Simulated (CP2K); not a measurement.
# A short convergence ladder for InSe (Cm, 4 atoms in the cell)

```
InSe
1.0
    6.20895     0.00000     0.00000
    4.83548     3.89477     0.00000
   -1.63327    -0.57596     4.79521
In Se
2 2
Direct
  0.11334   0.11334   0.96359
  0.88820   0.88820   0.04684
  0.33907   0.33907   0.33104
  0.66093   0.66093   0.66896
```

Base method: CP2K with PBEsol, GPW, DZVP-MOLOPT-PBE-GTH basis, GTH-PBE potentials (POTENTIAL_UZH).

Base settings: CUTOFF = 500 Ry; REL_CUTOFF = 50 Ry; KPOINTS/SCHEME = MONKHORST-PACK 3 3 3; XC_FUNCTIONAL = PBE:PBESOL; In/BASIS_SET = DZVP-MOLOPT-PBE-GTH-q13; In/POTENTIAL = GTH-PBE-q13; Se/BASIS_SET = DZVP-MOLOPT-PBE-GTH-q6; Se/POTENTIAL = GTH-PBE-q6; METHOD = GPW; EPS_DEFAULT = 1e-10.

Core times come from one kind of shared machine, to one figure; runs under 30 s give none. Every run here took 15 SCF steps, so the spread in core time is noise of the machine and no effect of the smearing.

**The width of Fermi-Dirac smearing**

In this ladder: SMEAR/METHOD = FERMI_DIRAC.

The mesh stays at the base's, so the ladder's end is converged at best in this setting alone.

Only quantities that move along the ladder and can be compared are tabulated; the gap is left out on so coarse a mesh.

```tsv
ELECTRONIC_TEMPERATURE	free energy less the last step's (meV/atom)	pressure (GPa)	largest difference of a force vector from the last step's (eV/Å)	core time / last (rough)
11604.5 K	-508.38	3.46	0.750	0.9
5802.26 K	-61.64	0.19	0.214	0.6
2320.9 K	-1.27	-0.68	0.014	0.7
1160.45 K	-0.02	-0.71	0.000	0.6
232.09 K	0.00	-0.71	0.000	1
```

Widest ELECTRONIC_TEMPERATURE that holds the pressure within 0.05 GPa of the last step, with all finer ones: 2320.9 K; the step before is off by 0.90 GPa.

Widest ELECTRONIC_TEMPERATURE that holds the free energy within 5 meV/atom of the last step, with all finer ones: 2320.9 K; the step before is off by 62 meV/atom.

Widest ELECTRONIC_TEMPERATURE that holds the forces within 0.01 eV/Å of the last step, with all finer ones: 1160.45 K; the step before is off by 0.014 eV/Å.

On the base run: the starting cell comes from a database of computed structures (which also holds hypothetical and non-ambient phases and stackings), without a prior relaxation at this level. Its lattice was rescaled by up to half a per cent. One atom was moved a little off its site on purpose. Values carry the incompleteness of an atom-centred basis. The potentials were made for another functional than the one used.
